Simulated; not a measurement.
Structure of amorphous Si24O48Ni (periodic cell):

```yaml
crystal:
  lattice:
    - [10.26696, 0.00000, 0.00000]
    - [0.00000, 10.26696, 0.00000]
    - [0.00000, 0.00000, 10.26696]
  atoms:
    - { symbol: Si, position: [0.87142, 0.79585, 0.24615] }
    - { symbol: Si, position: [0.83115, 0.45679, 0.73329] }
    - { symbol: Si, position: [0.46196, 0.73045, 0.51212] }
    - { symbol: Si, position: [0.65608, 0.81517, 0.05719] }
    - { symbol: Si, position: [0.54073, 0.27789, 0.08259] }
    - { symbol: Si, position: [0.03159, 0.55443, 0.29055] }
    - { symbol: Si, position: [0.76123, 0.12750, 0.49902] }
    - { symbol: Si, position: [0.26317, 0.08896, 0.46115] }
    - { symbol: Si, position: [0.26597, 0.32639, 0.94586] }
    - { symbol: Si, position: [0.60264, 0.33295, 0.60877] }
    - { symbol: Si, position: [0.51994, 0.20606, 0.36558] }
    - { symbol: Si, position: [0.63533, 0.52756, 0.95681] }
    - { symbol: Si, position: [0.40254, 0.77106, 0.20028] }
    - { symbol: Si, position: [0.01934, 0.27264, 0.39473] }
    - { symbol: Si, position: [0.88442, 0.19947, 0.87217] }
    - { symbol: Si, position: [0.97571, 0.71152, 0.67995] }
    - { symbol: Si, position: [0.25135, 0.79518, 0.71168] }
    - { symbol: Si, position: [0.38831, 0.17407, 0.73713] }
    - { symbol: Si, position: [0.34953, 0.60454, 0.94193] }
    - { symbol: Si, position: [0.15354, 0.83558, 0.31101] }
    - { symbol: Si, position: [0.75424, 0.83476, 0.50835] }
    - { symbol: Si, position: [0.04954, 0.93686, 0.85662] }
    - { symbol: Si, position: [0.61076, 0.05866, 0.90866] }
    - { symbol: Si, position: [0.02405, 0.31640, 0.11086] }
    - { symbol: O, position: [0.26438, 0.23801, 0.81362] }
    - { symbol: O, position: [0.87247, 0.74451, 0.56410] }
    - { symbol: O, position: [0.43157, 0.74125, 0.35359] }
    - { symbol: O, position: [0.89850, 0.63911, 0.26335] }
    - { symbol: O, position: [0.38845, 0.11478, 0.36452] }
    - { symbol: O, position: [0.18717, 0.93046, 0.77098] }
    - { symbol: O, position: [0.65345, 0.65761, 0.04174] }
    - { symbol: O, position: [0.89682, 0.31581, 0.76445] }
    - { symbol: O, position: [0.99032, 0.08490, 0.84061] }
    - { symbol: O, position: [0.26548, 0.85386, 0.19832] }
    - { symbol: O, position: [0.33087, 0.10741, 0.60590] }
    - { symbol: O, position: [0.15639, 0.26769, 0.04060] }
    - { symbol: O, position: [0.04596, 0.47087, 0.15215] }
    - { symbol: O, position: [0.19541, 0.94509, 0.42554] }
    - { symbol: O, position: [0.90615, 0.27386, 0.01258] }
    - { symbol: O, position: [0.68400, 0.19602, 0.61772] }
    - { symbol: O, position: [0.02491, 0.43564, 0.40142] }
    - { symbol: O, position: [0.37354, 0.65098, 0.09301] }
    - { symbol: O, position: [0.13906, 0.67121, 0.33135] }
    - { symbol: O, position: [0.48986, 0.30314, 0.72606] }
    - { symbol: O, position: [0.48155, 0.07047, 0.81500] }
    - { symbol: O, position: [0.43456, 0.58362, 0.54929] }
    - { symbol: O, position: [0.52980, 0.85085, 0.14791] }
    - { symbol: O, position: [0.13021, 0.71761, 0.64084] }
    - { symbol: O, position: [0.00756, 0.87782, 0.26260] }
    - { symbol: O, position: [0.30564, 0.71851, 0.84233] }
    - { symbol: O, position: [0.75186, 0.52030, 0.85426] }
    - { symbol: O, position: [0.63856, 0.90282, 0.92567] }
    - { symbol: O, position: [0.65622, 0.12196, 0.37713] }
    - { symbol: O, position: [0.72167, 0.44184, 0.61705] }
    - { symbol: O, position: [0.00245, 0.23220, 0.24240] }
    - { symbol: O, position: [0.64052, 0.39357, 0.03957] }
    - { symbol: O, position: [0.36516, 0.82247, 0.60535] }
    - { symbol: O, position: [0.49094, 0.54513, 0.88450] }
    - { symbol: O, position: [0.40546, 0.30676, 0.01144] }
    - { symbol: O, position: [0.60862, 0.78813, 0.54728] }
    - { symbol: O, position: [0.95409, 0.81798, 0.79883] }
    - { symbol: O, position: [0.24575, 0.48413, 0.92706] }
    - { symbol: O, position: [0.58311, 0.12916, 0.04916] }
    - { symbol: O, position: [0.74207, 0.13193, 0.86070] }
    - { symbol: O, position: [0.89277, 0.21165, 0.46846] }
    - { symbol: O, position: [0.76076, 0.83284, 0.35114] }
    - { symbol: O, position: [0.94937, 0.55798, 0.70941] }
    - { symbol: O, position: [0.51878, 0.32127, 0.47484] }
    - { symbol: O, position: [0.79314, 0.98242, 0.55232] }
    - { symbol: O, position: [0.80349, 0.84307, 0.11039] }
    - { symbol: O, position: [0.15227, 0.20397, 0.44993] }
    - { symbol: O, position: [0.52132, 0.29231, 0.23550] }
    - { symbol: Ni, position: [0.45391, 0.49079, 0.69358] }
```

Methods: PBE, scalar-relativistic without spin-orbit coupling; r2SCAN, scalar-relativistic without spin-orbit coupling; HSE06, scalar-relativistic without spin-orbit coupling. Neutral PBE cell, which sets geometry, pressure and energy: sampling: a 2×2×2 Γ-centred mesh; Fermi-Dirac width 0.01 eV; collinear spin, started from moments on atoms; no Hubbard U, moments started parallel, and no other order was tried. In the spin-polarised cell the level spacing at the Fermi energy can part levels of unlike spin. Exact exchange is cut at the faces of this 10 Å cell, which leaves hybrid gaps a finite-size error.

A CHGNet melt-quench gave the starting glass, which DFT then relaxed. O atoms were pushed apart under 1.9 Å during the dynamics, to hinder bonds among them. The hot cell started wider than the set density and was brought back towards it in steps. It is the lowest in DFT energy of 2 quenches. It is a model cell: composition and starting density were chosen by hand, and all elements were melted together. No dispersion term was used. Its density started from a set value of 2.27 and ended at 2.30 g/cm³. The simulated quench (nominally 400 K/ps over its main leg) is rapid and tends to freeze in more defects than a deposited or slowly cooled glass has. Values belong to this one cell and scatter from quench to quench. The volume was free in the relaxation, at fixed shape.

Task: Give the pressure, the energy against reference phases and the spacing of the highest filled and lowest empty levels.

Result: 
| Item | Result |
|---|---|
| Pressure on a 2×2×2 Γ-centred mesh | -0.7 kbar |
| Largest force and stress component on that mesh (the relaxation ran on the zone centre alone) | 0.05 eV/Å and 2.4 GPa |
| Energy relative to alpha cristobalite + fcc Ni, ferromagnetic (lowest mix at this level among the phases computed, not always the ambient ones) | 0.163 eV/atom |
| Level spacing at the Fermi energy on a 2×2×2 Γ-centred mesh (PBE) | 0.90 eV |
| Level spacing at the Fermi energy at the zone centre (PBE) | 0.90 eV |
| Level spacing at the Fermi energy at the zone centre (r2SCAN) | 1.82 eV |
| Level spacing at the Fermi energy at the zone centre (HSE06) | 3.09 eV |
| Distance between the nearest levels spread over more than a fifth of the atoms or a third of the atoms of their main element (six at least) (PBE, zone centre) | 5.31 eV |
| Net moment | 0.00 μB (unpaired spins of both signs, a broken-symmetry state) |

Task: At PBE and the zone centre, how localised are the states just below and above the Fermi level (participation number: the atoms over which a state spreads)?

Result: The highest filled state is spread over 1.4 atoms' worth, largest on Ni73, with weights by element (charge in smoothed Voronoi cells) Ni 0.83, O 0.15, Si 0.02. The lowest empty state is spread over 1.5 atoms' worth, largest on Ni73, with weights by element (charge in smoothed Voronoi cells) Ni 0.82, O 0.16, Si 0.02.

At PBE the levels at both edges of the gap are localised (band-tail or defect states), and the nearest spread-out levels lie 5.3 eV apart at the zone centre.

Neighbours within Si-Si 2.60 Å, Si-O 1.90 Å, Si-Ni 2.59 Å, O-O 1.58 Å, O-Ni 2.28 Å, Ni-Ni 2.73 Å count as bonded. Two cations that share two anions don't count as bonded, nor two that share one unless they lie closer than Si-Si 2.38 Å, Si-Ni 2.51 Å, Ni-Ni 2.65 Å.

Added carriers, by the program with PBE, scalar-relativistic without spin-orbit coupling on the zone centre alone. Charged cells keep the cell fixed and stand in a uniform background, with no image correction, at a width of 0.01 eV; where the count is odd the moment is locked at 1 μB, unless the neutral cell bore moments. Each starts from the undistorted neutral geometry alone. PBE's self-interaction favours spread-out carriers, so it can miss traps that a hybrid finds.

Task: What happens at PBE when the cell takes an extra electron and the atoms relax?

Result: Relaxation lowers the charged cell by 0.59 eV. The largest moves are Si22 0.31 Å, Si15 0.08 Å, O49 0.07 Å, O61 0.07 Å. The neutral cell had unpaired spins already, so no single level is told as the carrier's. No bond crosses its cut-off with a change of over 0.15 Å (metal-metal contacts aside). Made neutral again at that geometry, the cell lies +0.83 eV from the neutral start.

Task: What happens at PBE when the cell takes a hole and the atoms relax?

Result: Relaxation lowers the charged cell by 0.74 eV. The largest moves are Si22 0.54 Å, O59 0.39 Å, O36 0.30 Å, O72 0.28 Å. The neutral cell had unpaired spins already, so no single level is told as the carrier's. No bond crosses its cut-off with a change of over 0.15 Å (metal-metal contacts aside). Made neutral again at that geometry, the cell lies +1.34 eV from the neutral start.
